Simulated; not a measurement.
**BP, element substitutions**

The parent structure is BP in the zinc blende structure (space group F-43m, No. 216).

```
BP
1.0
    0.00000     2.26010     2.26010
    2.26010     0.00000     2.26010
    2.26010     2.26010     0.00000
P B
1 1
Direct
  0.75000   0.75000   0.75000
  0.00000   0.00000   0.00000
```

Each row replaces one element on all its sites; cell and atoms are relaxed.

Computed with PBEsol (PAW, without spin-orbit coupling).

```tsv
change	density	shortest interatomic distance
base	3.01 g/cm³	1.957 Å
P → W	11.66 g/cm³	2.080 Å
B → Be	2.24 g/cm³	2.128 Å
P → Te	5.94 g/cm³	2.325 Å
```

Stability against distortions was not tested. As relaxed here, WB, BeP and BTe are hypothetical phases, not in the database extracts checked. The final runs are not spin-polarised. An odd electron count without spin: WB, BeP and BTe. WB has a high density of states at the Fermi level and may be magnetic at this level.
